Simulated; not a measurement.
The reference is Na in the bcc (W type) structure (space group Im-3m, No. 229; relaxed with 0.1 eV smearing).

```yaml
crystal:
  lattice:
    - [-2.08673, 2.08673, 2.08673]
    - [2.08673, -2.08673, 2.08673]
    - [2.08673, 2.08673, -2.08673]
  atoms:
    - { symbol: Na, position: [0.00000, 0.00000, 0.00000] }
```

Cartesian axes are those of the cell as printed.

All numbers come from PBEsol (PAW; 420 eV plane waves; without spin-orbit coupling).

Modification: compressive biaxial strain of 2.00 % in the plane normal to [001], as in epitaxy on a mismatched substrate; the out-of-plane cell vector and the atoms relax.

How does this affect the out-of-plane strain?

The out-of-plane strain is +3.72 %.

How does this affect the in-plane stress?

The mean in-plane stress (compression positive) is 0.05 GPa.

No phonon test of stability was made.
